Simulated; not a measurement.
The parent structure is Ge₂Sb₂Te₅ in the Petrov stacking, Te–Sb–Te–Ge–Te–Te–Ge–Te–Sb, with Ge rather than Sb in the layers next to the van der Waals gap (space group P-3m1, No. 164; a = 4.2133 Å, c = 17.6894 Å). The Kooi stacking, with Ge and Sb swapped, has the same space group but is a different structure. Axes: x lies along a and z along c of the hexagonal cell.

Computed with DFT with r2SCAN+rVV10, PAW potentials and a 500 eV plane-wave cutoff, no SOC.

Strains are applied to the cell and any free atomic positions relax; under biaxial strain the out-of-plane vector relaxes too.

One change was made to it. Results:

| quantity | base | after |
|---|---|---|
| pressure (mean of the normal stresses, compression positive) | 0.0 GPa | -1.5 GPa |
| band gap | zero | zero |
| shortest interatomic distance | 2.808 Å | 2.849 Å |

Task: What was done to the base?
(A) uniaxial strain ε_zz = +1.22 %
(B) uniaxial strain ε_zz = +1.49 %
(C) biaxial strain −0.62 %, plane normal [001], relaxed out of plane
(D) biaxial strain +3.12 %, plane normal [001], relaxed out of plane

Result: D, biaxial strain +3.12 %, plane normal [001], relaxed out of plane. For comparison, the pressure in the other runs: uniaxial strain ε_zz = +1.49 % gives -0.3 GPa; uniaxial strain ε_zz = +1.22 % gives -0.3 GPa; biaxial strain −0.62 %, plane normal [001], relaxed out of plane gives 0.3 GPa.

Spin-orbit coupling, missing from the scalar runs, can matter with Sb and Te. Whether these cells are dynamically stable was not tested. All final runs are without spin polarisation. The zero or small gap of Ge2Sb2Te5 can change with the level of theory.
